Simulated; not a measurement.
Start from BeS in the zinc blende structure (space group F-43m, No. 216).

```xyz
2
Lattice="0.0000 2.4380 2.4380 2.4380 0.0000 2.4380 2.4380 2.4380 0.0000" Properties=species:S:1:pos:R:3 pbc="T T T"
S      3.6570     3.6570     3.6570
Be     0.0000     0.0000     0.0000
```

Cartesian axes are those of the cell as printed.

The values are results of PBE (PAW; 420 eV plane waves; scalar-relativistic without spin-orbit coupling), not measurements.

Before the change:

| Item | Result |
|---|---|
| Valley order | X along ⟨100⟩ 3.15 eV |

Now apply this change: uniaxial stress, 0.5 GPa compression along z; all other stress components relax to zero.

Q: Estimate the effect on the valley order and strain response.

A: The valley order (the lowest conduction-band minima on the path, energy above the VBM, named in the base's zone) goes from X along ⟨100⟩ 3.15 eV to X along [001] 3.10 eV; X along [100] 3.14 eV; the strain response (xx, yy, zz) comes out as (+0.12, +0.12, −0.40) %.

The levels and masses belong to the bands next to the band gap. Stability under load was not tested beyond the relaxation.
